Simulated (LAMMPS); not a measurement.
Consider Cu (fcc), 256 atoms, at 810 K and 0 GPa, heated as the crystal in molecular dynamics.

Method: classical MD, pair style bop, file AlCu.bop.table, run in LAMMPS.

| frequency (THz) | spectral density (1/THz) |
|---|---|
| 0.05600 | 0.0001 |
| 0.2795 | 0.0000 |
| 0.5030 | 0.0005 |
| 0.7270 | 0.0004 |
| 0.9500 | 0.0053 |
| 1.174 | 0.0217 |
| 1.397 | 0.0350 |
| 1.621 | 0.0456 |
| 1.845 | 0.0648 |
| 2.069 | 0.0621 |
| 2.292 | 0.0471 |
| 2.516 | 0.0927 |
| 2.739 | 0.1835 |
| 2.963 | 0.2169 |
| 3.186 | 0.1751 |
| 3.410 | 0.1323 |
| 3.634 | 0.1396 |
| 3.857 | 0.1946 |
| 4.081 | 0.2485 |
| 4.304 | 0.2415 |
| 4.528 | 0.1780 |
| 4.752 | 0.1221 |
| 4.975 | 0.1250 |
| 5.199 | 0.1636 |
| 5.422 | 0.1675 |
| 5.646 | 0.1259 |
| 5.870 | 0.0858 |
| 6.094 | 0.0763 |
| 6.317 | 0.0971 |
| 6.541 | 0.1120 |
| 6.764 | 0.0967 |
| 6.988 | 0.0988 |
| 7.212 | 0.1383 |
| 7.435 | 0.1644 |
| 7.659 | 0.1697 |
| 7.882 | 0.1747 |
| 8.106 | 0.1578 |
| 8.329 | 0.1151 |
| 8.553 | 0.0738 |
| 8.777 | 0.0445 |
| 9.000 | 0.0238 |
| 9.224 | 0.0123 |
| 9.447 | 0.0079 |
| 9.671 | 0.0057 |
| 9.895 | 0.0042 |
| 10.12 | 0.0034 |
| 10.34 | 0.0028 |
| 10.57 | 0.0025 |
| 10.79 | 0.0022 |
| 11.01 | 0.0018 |

Read from the full data:
- state found: crystal; no diffusion seen in 15 ps
- mean frequency of the velocity spectrum: 5.2 THz
- limits of the box: 256 atoms hold only a few distinct wavevectors, so the spectrum breaks into separate peaks (resolution 0.5 THz) and is nearly empty at the lowest frequencies; bulk copper has a continuous spectrum that rises from zero frequency
